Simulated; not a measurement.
A user runs the unnamed code on FeS2 (Pa-3, 12 atoms in the cell) and asks whether the run is sound. The aim is a self-consistent single point with DFT, PBE, plane waves, PAW files.

Cell that was meant: a = 5.3385 Å, b = 5.3385 Å, c = 5.3385 Å, α = 90.00°, β = 90.00°, γ = 90.00°.

Part of the input:

Unnamed-code input:
```yaml
    - { symbol: S, position: [0.11462000, 0.61462000, 0.88538000] }
    - { symbol: S, position: [0.61462000, 0.61462000, 0.61462000] }
    - { symbol: S, position: [0.38538000, 0.38538000, 0.38538000] }
total_charge: 1.0
basis:
  ecutwfc: 30.9 Ry
kpoints:
```

Output (repeated stretches shortened):

```
WARN dft: RAYON_NUM_THREADS=1 ignored (pool sized by the plan → 1); use --threads N
Pseudopotentials: kind: paw
   [... lines left out ...]
Symmetry: 24 space group operations
Space group: Pa-3 (ITA 205), of the structure as read, at distance tolerance 5.3e-5 Å
k-points: 4 of 27
Initial density: superposition of atomic densities (chi_scale 0.1, normalization cell, long waves kept (reshape's long-wave potential 0.00 eV rms))
Initial wavefunctions: pseudopotential atomic-orbital guess
Eigensolver: davidson
Functional: x = pbe(κ = 0.804, μ = 0.2195149727645171), c = pbe(β = 0.06672455060314922)
SCF iter   1: F=—  HF=-25194.139748 eV  |F-HF|=—  |Δ(HF+E_count)|=         —  Δρ=4.16e-1  dr2=2.97e2  ethr=3.10e-3  ⟨swp⟩=8.0  Hψ=1194  notcnv=0
all-band conjugate gradients solve this SCF's bands
preconditioner: auto → Resta (q_TF=auto, 2.589 Å⁻¹)
SCF iter   2: F=—  HF=-25161.795792 eV  |F-HF|=—  |Δ(HF+E_count)|=    3.23e1  Δρ=7.81e-2  dr2=1.18e1  ethr=3.10e-3  ⟨swp⟩=4.5  Hψ=674  notcnv=0  defer=23
   [... lines left out ...]
SCF iter   8: F=—  HF=-25157.853897 eV  |F-HF|=—  |Δ(HF+E_count)|=   1.94e-4  Δρ=6.95e-5  dr2=5.48e-6  ethr=8.77e-8  ⟨swp⟩=2.8  Hψ=441  notcnv=0  defer=27
SCF iter   9: F=—  HF=-25157.853900 eV  |F-HF|=—  |Δ(HF+E_count)|=   2.42e-6  Δρ=1.66e-5  dr2=3.78e-7  ethr=4.94e-9  ⟨swp⟩=2.0  Hψ=388  notcnv=0  defer=27
SCF iter  10: F=-25157.853900 eV  HF=-25157.853900 eV  |F-HF|=3.97e-9  |Δ(HF+E_count)|=   2.08e-7  Δρ=2.60e-6  dr2=8.18e-9  ethr=9.01e-11  ⟨swp⟩=13.0  Hψ=1547  notcnv=0
SCF 1 converged in 10 iterations: F = -25157.853900 eV  dr2 = 8.18e-9
Free energy (F): -25157.853900 eV
Internal energy: -25157.845863 eV  (E = F + TS)
E sigma→0 (E₀):  -25157.849881 eV
Entropy (-TS):   -0.008037 eV (-0.670 meV/atom)
Fermi energy:    13.195028 eV
--- Forces (eV/Å), atoms counted from 1 ---
  atom   1  Fe     0.00000000    -0.00000000     0.00000000
  atom   2  Fe    -0.00000000    -0.00000000    -0.00000000
  atom   3  Fe     0.00000000    -0.00000000    -0.00000000
  atom   4  Fe     0.00000000    -0.00000000     0.00000000
  atom   5  S     -0.27432389     0.27432389    -0.27432389
  atom   6  S      0.27432389    -0.27432389     0.27432389
  atom   7  S      0.27432389    -0.27432389    -0.27432389
   [... lines left out ...]
  atom  12  S     -0.27432389    -0.27432389    -0.27432389
--- Stress (GPa, compression-positive) ---
        9.915576      -0.000000       0.000000
       -0.000000       9.915576       0.000000
        0.000000       0.000000       9.915576
  P = ⅓ Tr σ = 9.9156 GPa (99.156 kbar)
  The stress holds the Pulay correction. Without it, at fixed plane waves, as pw.x and ABINIT print it: P = 9.8125 GPa
```

Is anything amiss in this input, and did it matter?

The run is not sound. The fault is an unintended net charge. A charged periodic cell changes the electron count and is neutralised by a uniform background, so energy, forces and pressure belong to another system. To fix it, remove the charge. The run converged in 10 iterations without an error; against the sound input the pressure goes from 6.70 to 9.92 GPa, the largest force goes from 0.543 to 0.475 eV/Å and no clean gap remains on the mesh (levels overlap or are partly filled), against 0.67 eV before.

The sound input it was made from differs as follows (other fixes are possible):
```diff
-total_charge: 1.0
```

With that input, the run converged in 10 iterations: free energy E − TS (on the zero of these files) -25144.5392 eV; top of the valence band (on the code's own zero) 13.43 eV; gap on the k-point mesh 0.67 eV; pressure 6.70 GPa; largest force (vector length) 0.543 eV/Å (DFT, PBE, plane waves, PAW files).

On the sound input: the starting cell comes from a database of computed structures (which also holds hypothetical and non-ambient phases and stackings), without a prior relaxation at this level. Its lattice was rescaled by a random factor within 2.5 % of one. With a pressure of about 7 GPa the cell is away from its equilibrium volume at this level. The unnamed code's pressure includes its estimate of the finite-basis (Pulay) stress.
